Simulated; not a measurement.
Consider HfO$_{2}$ in the fluorite structure (space group Fm-3m, No. 225; a = 5.0445 Å).

Structures relaxed with PBEsol (plane waves to 420 eV, PAW, no SOC), earlier PAW set.

Base:

Simulated powder pattern, Cu Kα1, λ = 1.54056 Å (kinematic, ideal powder, no thermal factors, no anomalous dispersion; the 14 strongest lines at most, above 2 %, up to 2θ = 90°):

```json
[
 {"2θ (°)": "30.67", "I/Imax (%)": "100", "hkl": "(111)"},
 {"2θ (°)": "35.56", "I/Imax (%)": "34", "hkl": "(200)"},
 {"2θ (°)": "51.18", "I/Imax (%)": "50", "hkl": "(220)"},
 {"2θ (°)": "60.85", "I/Imax (%)": "45", "hkl": "(311)"},
 {"2θ (°)": "63.87", "I/Imax (%)": "9.6", "hkl": "(222)"},
 {"2θ (°)": "75.29", "I/Imax (%)": "7.8", "hkl": "(400)"},
 {"2θ (°)": "83.45", "I/Imax (%)": "19", "hkl": "(331)"},
 {"2θ (°)": "86.14", "I/Imax (%)": "14", "hkl": "(420)"}
]
```

It is then changed as follows: a fraction x = 0.875 of the O sites is given to C, ordered in a cell of 12 atoms (starting symmetry Amm2) and fully relaxed.

Starting cell:

```yaml
crystal:
  lattice:
    - [0.00000, -2.61364, -2.61364]
    - [-5.22727, 2.61364, -2.61364]
    - [5.22727, 2.61364, -2.61364]
  atoms:
    - { symbol: Hf, position: [0.00000, 0.00000, 0.00000] }
    - { symbol: Hf, position: [0.50000, 0.00000, 0.50000] }
    - { symbol: Hf, position: [0.50000, 0.50000, 0.00000] }
    - { symbol: Hf, position: [0.00000, 0.50000, 0.50000] }
    - { symbol: C, position: [0.50000, 0.87500, 0.12500] }
    - { symbol: C, position: [0.00000, 0.87500, 0.62500] }
    - { symbol: C, position: [0.00000, 0.37500, 0.12500] }
    - { symbol: C, position: [0.50000, 0.37500, 0.62500] }
    - { symbol: C, position: [0.50000, 0.62500, 0.37500] }
    - { symbol: C, position: [0.00000, 0.62500, 0.87500] }
    - { symbol: O, position: [0.00000, 0.12500, 0.37500] }
    - { symbol: C, position: [0.50000, 0.12500, 0.87500] }
```

After the change:

Simulated powder pattern, Cu Kα1, λ = 1.54056 Å (kinematic, ideal powder, no thermal factors, no anomalous dispersion; the 14 strongest lines at most, above 2 %, up to 2θ = 90°):

| 2θ (°) | I/Imax (%) | hkl |
|---|---|---|
| 27.76 | 100 | (022) |
| 31.69 | 14 | (031) |
| 32.46 | 99 | (102) |
| 33.02 | 55 | (120) |
| 38.70 | 24 | (004) |
| 40.60 | 18 | (040) |
| 41.45 | 11 | (131) |
| 50.23 | 11 | (133) |
| 51.76 | 46 | (124) |
| 52.91 | 28 | (142) |
| 53.51 | 14 | (200) |
| 61.34 | 24 | (222) |
| 63.53 | 16 | (026) |
| 87.68 | 11 | (226) |

The indices refer to each structure's own conventional cell; one index is shown for lines that coincide. The space group is now Amm2 (No. 38). In this hypothetical compound, Hf4C7O, the relaxation has formed C–C bonds (1.37 Å) and strongly distorted the fluorite framework, so the pattern is not that of a simple substitution on the O sites.

These are small ordered cells, not random alloys; other orderings at the same x differ. No phonon test of stability was made. All final runs are without spin polarisation. This is not the structure that HfO2 has at room temperature and ambient pressure.

The program is a first-principles code.
